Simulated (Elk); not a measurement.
## Several settings converged on LaAs (I4mm, 2 atoms in the cell)

```xyz
2
Lattice="0.0000 3.1146 3.1146 3.1146 0.0000 3.1146 3.1146 3.1146 0.0000" Properties=species:S:1:pos:R:3 pbc="T T T"
La     0.0000     0.0000     0.0500
As     3.1146     3.1146     3.1146
```

Base method: LDA (PW92), all-electron FP-LAPW, Elk's shipped species files, default APW+lo basis run with Elk 10.2.4.

Base settings: xctype = 3; rgkmax = 7; stype = 3; swidth = 0.00367493 Ha; ngridk = 3 3 3.

**The density cutoff**

The mesh stays at the base's, so the ladder's end is converged at best in this setting alone.

Only quantities that move along the ladder and can be compared are tabulated.

| gmaxvr | free energy less the last step's (meV/atom) |
|---|---|
| 3.8 1/bohr | -20.58 |
| 5.4 1/bohr | -20.58 |
| 6 1/bohr | -7.90 |
| 6.6 1/bohr | -0.70 |
| 7.6 1/bohr | -0.43 |
| 8.5 1/bohr | -0.33 |
| 9.3 1/bohr | -0.23 |
| 10.8 1/bohr | 0.00 |

Coarsest gmaxvr that holds the free energy within 5 meV/atom of the last step, with all finer ones: 6.6 1/bohr; the step before is off by 7.9 meV/atom.

The rows at 3.8 1/bohr and 5.4 1/bohr are in effect the same calculation: Elk raises gmaxvr to at least twice the plane-wave cutoff of the orbitals, and both inputs lie below that floor. Their agreement is therefore no sign of convergence, and both lie about 21 meV/atom from the last step.

**The setting lmaxapw**

The mesh stays at the base's, so the ladder's end is converged at best in this setting alone.

Only quantities that move along the ladder and can be compared are tabulated.

| lmaxapw | free energy less the last step's (meV/atom) |
|---|---|
| 6 | -6.03 |
| 7 | -2.37 |
| 9 | -0.16 |
| 10 | -0.03 |
| 12 | 0.00 |
| 14 | 0.00 |

Coarsest lmaxapw that holds the free energy within 1 meV/atom of the last step, with all finer ones: 9; the step before is off by 2.4 meV/atom.

On the base run: the starting cell comes from a database of computed structures (which also holds hypothetical and non-ambient phases and stackings), without a prior relaxation at this level. Its lattice was rescaled by up to half a per cent. One atom was moved a little off its site on purpose. Values depend on the basis (sphere radii, cutoffs, local orbitals), which need not be converged. Without a gap this mesh is coarse (it stands for a supercell whose shortest vector is 13 Å).

Left out of this page: 1 run of the series outside the window shown, repeating another row's setting, or not comparable.
